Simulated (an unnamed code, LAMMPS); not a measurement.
Crystalline Si, 1000 atoms, one frame of classical dynamics at 1200 K, cell scaled from the potential's lattice parameter to the PBE one and held. Cell 27.35 × 27.35 × 27.35 Å, Si1000, 1000 atoms. Prepared with modified Tersoff potential of Kumagai et al. (Si.tersoff.mod) (LAMMPS): 30 ps at 1200 K at fixed volume, last frame. 

Basis: localised support functions (accuracy medium) on a full density matrix. k-points: zone centre alone; occupations: Fermi-Dirac, 0.10 eV; spin polarisation not allowed. Scalar-relativistic, no spin-orbit coupling.

Task: What is the computed energy, gap and bonding (PBE, support functions at accuracy medium on the grid of 420 eV in the unnamed code)?

Result: 
- energy of this one frame (with the electrons' smearing term) over the static perfect crystal, per atom: 0.130 eV/atom
- electronic character of the cell: no gap resolved at this smearing
- coordination (neighbours within 2.736 Å): 0.8 % 3-fold, 99.2 % 4-fold
- Si-Si bonds, mean ± spread: 2.381 ± 0.099 Å
- bond angles, mean ± spread: 109.2° ± 6.3°
- pressure (static part): 0.52 GPa
